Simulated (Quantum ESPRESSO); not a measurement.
Worked example: self-consistent single point of ScPt3 (P1, 4 atoms in the cell) in Quantum ESPRESSO

Level of theory: PBEsol, GBRV 1.5 ultrasoft (PBESOL) pseudopotentials (plane waves; Quantum ESPRESSO 7.5).

The input file:

```fortran
&control
    calculation = 'scf',
    prefix = 'pwscf',
    outdir = './out',
    pseudo_dir = './',
    tprnfor = .true.,
    tstress = .true.,
/
&system
    ibrav = 0,
    nat = 4,
    ntyp = 2,
    ecutwfc = 50,
    ecutrho = 400,
    occupations = 'smearing',
    smearing = 'marzari-vanderbilt',
    degauss = 0.019992,
/
&electrons
    conv_thr = 1.0d-10,
    mixing_beta = 0.4,
/
ATOMIC_SPECIES
Sc    44.9559  sc_pbesol_v1.uspp.F.UPF
Pt   195.0840  pt_pbesol_v1.4.uspp.F.UPF
ATOMIC_POSITIONS crystal
Sc    0.00483200    0.00407600   -0.00172700
Pt   -0.00925800    0.48550800    0.50418800
Pt    0.48771500   -0.02124700    0.49377100
Pt    0.51671100    0.53166200    0.00376800
K_POINTS automatic
6 6 6  0 0 0
CELL_PARAMETERS angstrom
   3.95400000     0.00000000     0.00000000
   0.00000000     3.95400000     0.00000000
   0.00000000     0.00000000     3.95400000
```

Output, abridged:

```
     G-vector sticks info
     --------------------
     sticks:   dense  smooth     PW     G-vecs:    dense   smooth      PW
     Sum        1781     885    277                56259    19933    3407

     bravais-lattice index     =            0
     lattice parameter (alat)  =       7.4720  a.u.
     unit-cell volume          =     417.1638 (a.u.)^3
     number of atoms/cell      =            4
     number of atomic types    =            2
     number of electrons       =        59.00
     number of Kohn-Sham states=           36
     kinetic-energy cutoff     =      50.0000  Ry
     charge density cutoff     =     400.0000  Ry
     scf convergence threshold =      1.0E-10
     mixing beta               =       0.4000
     number of iterations used =            8  plain     mixing
     Exchange-correlation= SLA  PW   PSX  PSC
                           (   1   4  10   8   0   0   0)

     crystal axes: (cart. coord. in units of alat)
               a(1) = (   1.000000   0.000000   0.000000 )
               a(2) = (   0.000000   1.000000   0.000000 )
               a(3) = (   0.000000   0.000000   1.000000 )

     reciprocal axes: (cart. coord. in units 2 pi/alat)
               b(1) = (  1.000000  0.000000  0.000000 )
               b(2) = (  0.000000  1.000000  0.000000 )
               b(3) = (  0.000000  0.000000  1.000000 )

     ./sc_pbesol_v1.uspp.F.UPF
     Pseudo is Ultrasoft + core correction, Zval = 11.0
     Using radial grid of  849 points,  6 beta functions with:
     Q(r) pseudized with  6 coefficients,  rinner =    1.200   1.200   1.200
                                                       1.200   1.200

     ./pt_pbesol_v1.4.uspp.F.UPF
     Pseudo is Ultrasoft + core correction, Zval = 16.0
     Using radial grid of  985 points,  6 beta functions with:
     Q(r) pseudized with  8 coefficients,  rinner =    1.300   1.300   1.300
                                                       1.300   1.300

     atomic species   valence    mass     pseudopotential
     Sc               11.00    44.95590     Sc( 1.00)
     Pt               16.00   195.08400     Pt( 1.00)

     No symmetry found

   Cartesian axes

     site n.     atom                  positions (alat units)
         1        Sc     tau(   1) = (   0.0048320   0.0040760  -0.0017270  )
         2        Pt     tau(   2) = (  -0.0092580   0.4855080   0.5041880  )
         3        Pt     tau(   3) = (   0.4877150  -0.0212470   0.4937710  )
         4        Pt     tau(   4) = (   0.5167110   0.5316620   0.0037680  )

     number of k points=   112  Marzari-Vanderbilt smearing, width (Ry)=  0.0200

     Number of k-points >= 100: set verbosity='high' to print them.

     Dense  grid:    56259 G-vectors     FFT dimensions: (  48,  48,  48)

     Smooth grid:    19933 G-vectors     FFT dimensions: (  36,  36,  36)

     Initial potential from superposition of free atoms

     starting charge      57.4977, renormalised to      59.0000

     negative rho (up, down):  5.567E-01 0.000E+00

     Self-consistent Calculation

     iteration #  1     ecut=    50.00 Ry     beta= 0.40
     Davidson diagonalization with overlap
     ethr =  1.00E-02,  avg # of iterations =  2.0

     negative rho (up, down):  5.209E-01 0.000E+00

     total energy              =    -724.10065727 Ry
     estimated scf accuracy    <       5.91587627 Ry

     iteration #  2     ecut=    50.00 Ry     beta= 0.40
     Davidson diagonalization with overlap
     ethr =  1.00E-02,  avg # of iterations =  3.3

     negative rho (up, down):  5.257E-01 0.000E+00

     total energy              =    -726.07001392 Ry
     estimated scf accuracy    <       2.52077857 Ry

     iteration #  3     ecut=    50.00 Ry     beta= 0.40
     Davidson diagonalization with overlap
     ethr =  4.27E-03,  avg # of iterations =  1.5

     negative rho (up, down):  5.170E-01 0.000E+00

     total energy              =    -726.01839546 Ry
     estimated scf accuracy    <       0.33536850 Ry

   [... 10 blocks of this kind left out ...]

     iteration # 14     ecut=    50.00 Ry     beta= 0.40
     Davidson diagonalization with overlap
     ethr =  1.25E-11,  avg # of iterations =  3.2

     negative rho (up, down):  5.171E-01 0.000E+00

     total energy              =    -726.20097152 Ry
     estimated scf accuracy    <          1.6E-09 Ry

     iteration # 15     ecut=    50.00 Ry     beta= 0.40
     Davidson diagonalization with overlap
     ethr =  2.65E-12,  avg # of iterations =  2.0

     negative rho (up, down):  5.171E-01 0.000E+00

     End of self-consistent calculation

     Number of k-points >= 100: set verbosity='high' to print the bands.

     the Fermi energy is    20.0718 ev

!    total energy              =    -726.20097152 Ry
     estimated scf accuracy    <          1.4E-11 Ry
     smearing contrib. (-TS)   =       0.00027434 Ry
     internal energy E=F+TS    =    -726.20124585 Ry

     The total energy is F=E-TS. E is the sum of the following terms:
     one-electron contribution =     -99.73507072 Ry
     hartree contribution      =      95.80653101 Ry
     xc contribution           =    -183.43065522 Ry
     ewald contribution        =    -538.84205093 Ry

     convergence has been achieved in  15 iterations

     negative rho (up, down):  5.171E-01 0.000E+00

     Forces acting on atoms (cartesian axes, Ry/au):

     atom    1 type  1   force =    -0.00390534    0.00364401    0.00108129
     atom    2 type  2   force =     0.02231358    0.00847010   -0.00489893
     atom    3 type  2   force =     0.01506105    0.06121943    0.01638804
     atom    4 type  2   force =    -0.03346929   -0.07333354   -0.01257040

     Total force =     0.107343     Total SCF correction =     0.000007

     negative rho (up, down):  5.171E-01 0.000E+00
          total   stress  (Ry/bohr**3)                   (kbar)     P=       16.32
   0.00001518  -0.00001155  -0.00000520            2.23       -1.70       -0.76
  -0.00001155   0.00010733   0.00006295           -1.70       15.79        9.26
  -0.00000520   0.00006295   0.00021032           -0.76        9.26       30.94

   JOB DONE.
```

The run converged in 15 iterations.

The starting cell comes from a database of published, mostly measured structures (it also holds non-ambient and calculated ones), without a prior relaxation at this level. Its atoms were displaced at random from the sites of space group no. 221. Spin polarisation is off. Forces in this geometry exceed 1 eV/Å.

Cost on one core of a shared machine: roughly 5 min.
